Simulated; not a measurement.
## Element substitutions in CdTe

The reference is CdTe in the zinc blende structure (space group F-43m, No. 216; a = 6.4892 Å).

Each row replaces one element on all its sites; cell and atoms are relaxed.

Calculations: DFT with PBEsol, PAW potentials and a 420 eV plane-wave cutoff, no SOC.

```
change   band gap  volume per atom
-------  --------  ---------------
base      0.65 eV         34.16 Å³
Te → Pt      zero         27.08 Å³
Te → Cr      zero         29.71 Å³
Te → Se   0.48 eV         28.12 Å³
```

Other magnetic orders, which the real material may have, were not ruled out. With Pt and Te present, leaving out spin-orbit coupling can change the band edges. No phonon test of stability was made. As relaxed here, CdPt and CrCd are hypothetical phases, not in the database extracts checked. Spin-polarised in the final run: CrCd; the other runs are not.
